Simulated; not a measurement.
## Point-defect migration in tetragonal SrTiO3

Some mobile defects of tetragonal SrTiO3. The numbers are results of PBE, PAW (plane waves to 420 eV), not measurements.

Barriers are those of the lowest checked hop between equivalent sites, from the lowest site run (climbing-image NEB, static, fixed cells, no finite-size terms; on the finer meshes named, energies are single points at the band's geometries). One hop need not carry long-range diffusion, and untried routes could be lower. Saddle orders were checked for a part of the study's bands only and are not shown. Vacancies start on their lattice site; split forms were not set up. Charge states are imposed.

| Defect | Route | Hop (Å) | Direction in the unit cell | Neighbours at the saddle | Cell |
|---|---|---|---|---|---|
| interstitial Ag, charge +1 | Ag moves farthest | 2.77 | (0.50, 0.00, -0.01) | O at 2.02, O at 2.30, O at 2.32, O at 2.48; Sr at 2.42; Ti at 2.49 Å | 80 sites, 2×2×2 shifted |
| interstitial Li, charge +1 | Li moves farthest | 2.82 | (0.51, 0.00, -0.01) | O at 1.67, O at 2.00, O at 2.08, 2 O at 2.17; Sr at 2.17 Å | 80 sites, 2×2×2 shifted |
| O vacancy, charge +2 | a nearby O jumps into the vacancy | 2.50 | (-0.02, 0.45, -0.01) | Ti at 1.78 Å | 80 sites, 2×2×2 shifted |

Question: Order these hops by barrier, lowest first, with values.

Answer: O vacancy, charge +2: 0.45 eV; interstitial Li, charge +1: 0.69 eV; interstitial Ag, charge +1: 1.37 eV. Gaps under about 0.1 eV are within the calculation's error.
